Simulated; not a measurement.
AgInTe2: stress against strain

AgInTe2 (chalcopyrite, I-42d, 35.056 Å³/atom and stress up to 0.01 GPa in the relaxed cell, c along z) under a strain ε along c (axis z), the other axes held. PBE in a plane-wave DFT program (PAW, default set), 420 eV, 7×7×7 Γ-centred mesh, Fermi-Dirac smearing 0.05 eV; ions are relaxed, or left where forces stay under 0.02 eV/Å, within the symmetry of each cell. Against the start cell, which lies near the measured one, the relaxed cell differs by 6.2 % in volume and 2.9 % in c; the values below rest on it. Stress is positive for a compressed cell.

Here s stands for strain and y for stress zz.

| strain (%) | stress zz (GPa) |
|---|---|
| -3.00 | ? |
| -1.50 | 0.74 |
| -0.75 | 0.37 |
| 0.00 | 0.01 |
| 0.75 | -0.35 |
| 1.50 | -0.69 |

**Question.** Fit y against s with a straight line, and predict the withheld value at s = -3.00.

**Answer.** Means: s 0, y 0.016. About the means, the sum of products is -2.6850 and the sum of squares of s is 5.6250; the slope is their ratio. Least squares gives y = 0.016 - 0.4773·s. Residuals (row less fit): 0.008, -0.004, -0.006, -0.008, 0.010; standard error 0.010 (degrees of freedom: 3). The slope gives the elastic constant C33 = 47.7 ± 0.4 GPa (± standard error of the fit, which holds the terms cut off). At the withheld row, y = 0.016 - 0.4773 × (-3.00) = 1.448 GPa. The calculation gives 1.49 GPa, 0.042 GPa above the prediction (1.9 % of the range of y in the table). The row lies outside the fitted rows, so this is an extrapolation. From the scatter of the fitted rows alone, a prediction at this place has a standard error of 0.016 GPa, so the miss is 2.6 times that.

A polynomial of degree 2 through the 8 other runs of the series gives 1.49 there, so most of the miss is curvature that the fit leaves out. This level leaves no gap over 0.05 eV at strain 0.75, 1.50 %. The start is a measured cell from the literature; how it stands against other phases or cation orders wasn't checked. Spin-orbit coupling is left out, which can shift these values for the heavy elements here. Rows are the converged runs of the series near zero and its far end; series whose fitted rows scatter by over a few per cent of the range, as at a crossing or softening among them, aren't shown in this form, nor equations of state whose B0' disagrees with the runs' pressures. Most that stay on the fit to the last digits aren't either.
